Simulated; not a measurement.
# TiN: response to strain and stress

Consider TiN in the rock salt structure (space group Fm-3m, No. 225; a = 4.247 Å; relaxed with 0.1 eV smearing). Axes: x, y, z lie along the cube axes.

Strains are applied to the cell and any free atomic positions relax; under stress the whole cell relaxes.

Calculations: plane-wave PAW DFT at the PBE level (unnamed code 420 eV), no SOC, earlier PAW set.

Candidates:
(a) uniaxial stress, 2 GPa tension along z
(b) strain tensor (xx, yy, zz, yz, xz, xy) = (−0.52, +1.59, −0.54, +0.06, +0.63, +0.54) %
(c) uniaxial strain ε_zz = −4.01 %
(d) isotropic strain −4.85 %
(e) isotropic strain −5.31 %

Notes on the quantities. energy relative to the base: free energy F.

### Question
Order them by energy relative to the base, highest first.

### Answer
(e) isotropic strain −5.31 % (+0.250 eV/atom), (d) isotropic strain −4.85 % (+0.206 eV/atom), (c) uniaxial strain ε_zz = −4.01 % (+33 meV/atom), (b) strain tensor (xx, yy, zz, yz, xz, xy) = (−0.52, +1.59, −0.54, +0.06, +0.63, +0.54) % (+5.4 meV/atom), (a) uniaxial stress, 2 GPa tension along z (+0.2 meV/atom)

Beyond what the load breaks, stability against distortions was not tested. The final runs are not spin-polarised. An odd electron count without spin: TiN.
